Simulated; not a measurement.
A structure of BN (wurtzite start, 64-atom cell) (held in this type by symmetry, stable or not) off equilibrium:

```xyz
64
Lattice="5.1200 0.0000 0.0000 0.0000 8.8681 0.0000 0.0000 0.0000 8.4600" Properties=species:S:1:pos:R:3 pbc="T T T"
B      0.0000     1.4780     0.0000
B      0.0000     1.4780     4.2300
B      2.5600     1.4780     0.0000
B      2.5600     1.4780     4.2300
B      1.2800     3.6950     0.0000
B      1.2800     3.6950     4.2300
B      0.0000     5.9121     0.0000
B      0.0000     5.9121     4.2300
B      3.8400     3.6950     0.0000
B      3.8400     3.6950     4.2300
B      2.5600     5.9121     0.0000
B      2.5600     5.9121     4.2300
B      1.2800     8.1291     0.0000
B      1.2800     8.1291     4.2300
B      3.8400     8.1291     0.0000
B      3.8400     8.1291     4.2300
B      1.2800     0.7390     2.1150
B      1.2800     0.7390     6.3450
B      3.8400     0.7390     2.1150
B      3.8400     0.7390     6.3450
B      2.5600     2.9560     2.1150
B      2.5600     2.9560     6.3450
B      1.2800     5.1731     2.1150
B      1.2800     5.1731     6.3450
B      0.0000     2.9560     2.1150
B      0.0000     2.9560     6.3450
B      3.8400     5.1731     2.1150
B      3.8400     5.1731     6.3450
B      2.5600     7.3901     2.1150
B      2.5600     7.3901     6.3450
B      5.1200     7.3901     2.1150
B      5.1200     7.3901     6.3450
N      0.0000     1.4780     1.5905
N      0.0000     1.4780     5.8205
N      2.5600     1.4780     1.5905
N      2.5600     1.4780     5.8205
N      1.2800     3.6950     1.5905
N      1.2800     3.6950     5.8205
N      0.0000     5.9121     1.5905
N      0.0000     5.9121     5.8205
N      3.8400     3.6950     1.5905
N      3.8400     3.6950     5.8205
N      2.5600     5.9121     1.5905
N      2.5600     5.9121     5.8205
N      1.2800     8.1291     1.5905
N      1.2800     8.1291     5.8205
N      3.8400     8.1291     1.5905
N      3.8400     8.1291     5.8205
N      1.2800     0.7390     3.7055
N      1.2800     0.7390     7.9355
N      3.8400     0.7390     3.7055
N      3.8400     0.7390     7.9355
N      2.5600     2.9560     3.7055
N      2.5600     2.9560     7.9355
N      1.2800     5.1731     3.7055
N      1.2800     5.1731     7.9355
N      0.0000     2.9560     3.7055
N      0.0000     2.9560     7.9355
N      3.8400     5.1731     3.7055
N      3.8400     5.1731     7.9355
N      2.5600     7.3901     3.7055
N      2.5600     7.3901     7.9355
N      5.1200     7.3901     3.7055
N      5.1200     7.3901     7.9355
```

The numbers are results of PBE (plane waves to 420 eV, PAW), not measurements. Spin–orbit coupling is left out. Its k-point mesh 3×2×2, Fermi–Dirac width 0.01 eV.

What forces act on the atoms (eV/Å, in the order given), and what is the pressure?


| atom | Fx | Fy | Fz |
|---|---|---|---|
| B1 | 0.000 | -0.002 | 0.123 |
| B2 | 0.000 | -0.002 | 0.123 |
| B3 | 0.000 | -0.002 | 0.123 |
| B4 | 0.000 | -0.002 | 0.123 |
| B5 | 0.000 | -0.002 | 0.123 |
| B6 | 0.000 | -0.002 | 0.123 |
| B7 | 0.000 | -0.002 | 0.123 |
| B8 | 0.000 | -0.002 | 0.123 |
| B9 | 0.000 | -0.002 | 0.123 |
| B10 | 0.000 | -0.002 | 0.123 |
| B11 | 0.000 | -0.002 | 0.123 |
| B12 | 0.000 | -0.002 | 0.123 |
| B13 | 0.000 | -0.002 | 0.123 |
| B14 | 0.000 | -0.002 | 0.123 |
| B15 | 0.000 | -0.002 | 0.123 |
| B16 | 0.000 | -0.002 | 0.123 |
| B17 | 0.000 | 0.002 | 0.123 |
| B18 | 0.000 | 0.002 | 0.123 |
| B19 | 0.000 | 0.002 | 0.123 |
| B20 | 0.000 | 0.002 | 0.123 |
| B21 | 0.000 | 0.002 | 0.123 |
| B22 | 0.000 | 0.002 | 0.123 |
| B23 | 0.000 | 0.002 | 0.123 |
| B24 | 0.000 | 0.002 | 0.123 |
| B25 | 0.000 | 0.002 | 0.123 |
| B26 | 0.000 | 0.002 | 0.123 |
| B27 | 0.000 | 0.002 | 0.123 |
| B28 | 0.000 | 0.002 | 0.123 |
| B29 | 0.000 | 0.002 | 0.123 |
| B30 | 0.000 | 0.002 | 0.123 |
| B31 | 0.000 | 0.002 | 0.123 |
| B32 | 0.000 | 0.002 | 0.123 |
| N33 | 0.000 | -0.002 | -0.123 |
| N34 | 0.000 | -0.002 | -0.123 |
| N35 | 0.000 | -0.002 | -0.123 |
| N36 | 0.000 | -0.002 | -0.123 |
| N37 | 0.000 | -0.002 | -0.123 |
| N38 | 0.000 | -0.002 | -0.123 |
| N39 | 0.000 | -0.002 | -0.123 |
| N40 | 0.000 | -0.002 | -0.123 |
| N41 | 0.000 | -0.002 | -0.123 |
| N42 | 0.000 | -0.002 | -0.123 |
| N43 | 0.000 | -0.002 | -0.123 |
| N44 | 0.000 | -0.002 | -0.123 |
| N45 | 0.000 | -0.002 | -0.123 |
| N46 | 0.000 | -0.002 | -0.123 |
| N47 | 0.000 | -0.002 | -0.123 |
| N48 | 0.000 | -0.002 | -0.123 |
| N49 | 0.000 | 0.002 | -0.123 |
| N50 | 0.000 | 0.002 | -0.123 |
| N51 | 0.000 | 0.002 | -0.123 |
| N52 | 0.000 | 0.002 | -0.123 |
| N53 | 0.000 | 0.002 | -0.123 |
| N54 | 0.000 | 0.002 | -0.123 |
| N55 | 0.000 | 0.002 | -0.123 |
| N56 | 0.000 | 0.002 | -0.123 |
| N57 | 0.000 | 0.002 | -0.123 |
| N58 | 0.000 | 0.002 | -0.123 |
| N59 | 0.000 | 0.002 | -0.123 |
| N60 | 0.000 | 0.002 | -0.123 |
| N61 | 0.000 | 0.002 | -0.123 |
| N62 | 0.000 | 0.002 | -0.123 |
| N63 | 0.000 | 0.002 | -0.123 |
| N64 | 0.000 | 0.002 | -0.123 |

Pressure: -1.98 GPa.
